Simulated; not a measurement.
# Worked sum: energy of ferromagnetic over antiferromagnetic rock-salt MnS

We look at the energy of rock-salt MnS with parallel moments (A) over the same structure, slightly distorted, with moments that alternate between layers of Mn (B). The value is E(A) − E(B), in meV per atom.

A: MnS (rock salt, Fm-3m), 2 atoms in the cell; metallic (partly filled levels) with PBE; spin state with PBE: net moment 4.5 μB a cell.
```xyz
2
Lattice="0.0000 2.5460 2.5460 2.5460 0.0000 2.5460 2.5460 2.5460 0.0000" Properties=species:S:1:pos:R:3 pbc="T T T"
Mn     0.0000     0.0000     0.0000
S      2.5460     2.5460     2.5460
```

B: MnS (distorted rock salt, R-3m), 4 atoms in the cell; spin state with PBE: moments up on 1 and down on 1 atoms, net moment 0.0 μB a cell.
```
CELL_PARAMETERS angstrom
     -1.82043     3.15308     0.00000
     -3.64087     0.00000     0.00000
     -1.82043     1.05103     5.88508
ATOMIC_POSITIONS crystal
  Mn 0.00000 0.00000 0.00000
  S  0.25000 0.25000 0.25000
  Mn 0.50000 0.50000 0.50000
  S  0.75000 0.75000 0.75000
```
Directions of the spins, in the order of the atoms (0 for none): + 0 - 0.

Setting: static, neutral cells (PAW) whose structures rest at the PBE level. The program runs with its default PAW set. Other levels take these structures. The lattices are those relaxed with PBE, so at other levels the solids can be strained, which adds to the spread. A dispersion term (D3(BJ), or D4 for r2SCAN) was computed beside these levels and is taken off wherever the name lacks it. The d electrons get no Hubbard U. Spin states are those reached from the starting moments, not proven ground states. Where moments are parallel, another order may lie lower. A and B aren't separate polymorphs: they differ in magnetic order and in the small change of lattice that comes with it, so the difference is one of magnetic order. The state moves with the level: A has a net moment of 4.9 μB with r2SCAN and 4.5 μB with PBE.

Total energies of the cells in eV, at zero smearing width. They compare only within one column; the weights balance every element.

```
cell                          atoms  weight       r2SCAN          LDA
----------------------------  -----  ------  -----------  -----------
A: MnS (rock salt)                2      +2  -4811.80673  -4711.28487
B: MnS (distorted rock salt)      4      −1  -9623.92863  -9422.65214
```

r2SCAN: 2 × (-4811.80673) − (-9623.92863) = 0.315 eV; dividing by 4 atoms gives 79 meV/atom.

LDA: 2 × (-4711.28487) − (-9422.65214) = 0.082 eV; dividing by 4 atoms gives 21 meV/atom.
